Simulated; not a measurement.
Consider a (001) superlattice of 2 double layers of GaSb and 4 of InAs (both in the zinc blende type), in-plane lattice that of GaSb; the cell holds Ga2Sb2In4As4; its two interfaces are unlike, and offsets are their mean.

The numbers are results of PBE (plane waves to 420 eV, PAW), not measurements. No spin–orbit coupling; with elements this heavy it can move edges by tenths of an eV. Its k-point mesh 7×7×2, Fermi–Dirac width 0.01 eV.

Task: Predict its period and gap.

Result: period: 18.52 Å
in-plane lattice vector: 4.400 Å
strain of bulk InAs held on this lattice, in plane and along the normal: +0.57 %, then -0.71 %
PBE gap of the superlattice over the mesh and listed points off it: 0.05 eV. This is an upper bound: the highest valence state found lies at the first mesh point off Γ in the plane, and a finer mesh may narrow the gap or close it.
